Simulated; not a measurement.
Start from YOF (space group R-3m, No. 166; a = 3.820 Å, c = 19.110 Å (hexagonal axes)).

The values are results of PBE (PAW, without spin-orbit coupling), not measurements.

Before the change:

```
Quantity            Value
---------------  --------
Volume per atom  13.41 Å³
```

The change: cell and atoms relaxed at a pressure of 4.5 GPa.

Task: What happens to the mean gap deformation potential ΔEg/Δln V and volume per atom?

Result: The mean gap deformation potential ΔEg/Δln V is -1.7 eV; the volume per atom falls by 0.42 Å³ to 12.99 Å³.

Load acts through the strain it causes; cell and atoms are relaxed under it. Stability against distortions was not tested.
